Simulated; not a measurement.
Band offsets of HgSe less MgSe at a (111) junction, both in the zinc blende type (MgSe held in this type, which need not be the stable form) on the lattice of GaSb, plain interfaces, from a 4/5 superlattice relaxed at PBE. Every level ran on that geometry; hybrids on coarser meshes.

Methods: PBE (plane waves to 420 eV, PAW); HSE06 (plane waves to 420 eV, PAW); HSE06 with spin-orbit coupling (plane waves to 420 eV, PAW). Geometries and values that name no level are of the first. Values not marked SOC have no spin–orbit coupling. Its k-point mesh 9×9×1, Fermi–Dirac width 0.01 eV. HSE06 ran on meshes of its own (6×6×2, 6×6×1); its edges and gaps are taken over the mesh and over extra points off it, mostly where PBE has its edges.

| level | valence offset (eV) | conduction offset (eV) | alignment |
|---|---|---|---|
| HSE06 | +1.07 | – | – |
| HSE06+SOC | +1.16 | – | – |
